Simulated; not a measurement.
A computed series for LaFePO: pressure series

Start from LaFePO (space group P4/nmm, No. 129; a = 3.9317 Å, c = 8.5084 Å; non-magnetic; a cell from a computed database, its experimental status unchecked).

Cell and atoms are relaxed at each pressure.

All numbers come from DFT with PBE, PAW potentials and a 420 eV plane-wave cutoff, no spin-orbit coupling.

Notes on the quantities. enthalpy: H = E + PV relative to the base's energy.

```csv
case,enthalpy,lattice parameter a
base,–,3.932 Å
pressure 0.3 GPa,+0.03 eV/atom,3.929 Å
pressure 0.7 GPa,+0.07 eV/atom,3.926 Å
pressure 1.5 GPa,+0.15 eV/atom,[?]
pressure 3 GPa,+0.30 eV/atom,3.907 Å
```

**Question.** What belongs in the blanks?

**Answer.** 
- pressure 1.5 GPa, lattice parameter a: 3.919 Å

Load acts through the strain it causes; cell and atoms are relaxed under it. Whether these cells are dynamically stable was not tested. Seeded moments were not kept for the base. No Hubbard U is applied and the magnetic state is the run's own (LaFePO not spin-polarised; LaFePO non-magnetic); other magnetic orders, which need larger cells, were not tried and can change the gap. The final runs are not spin-polarised.
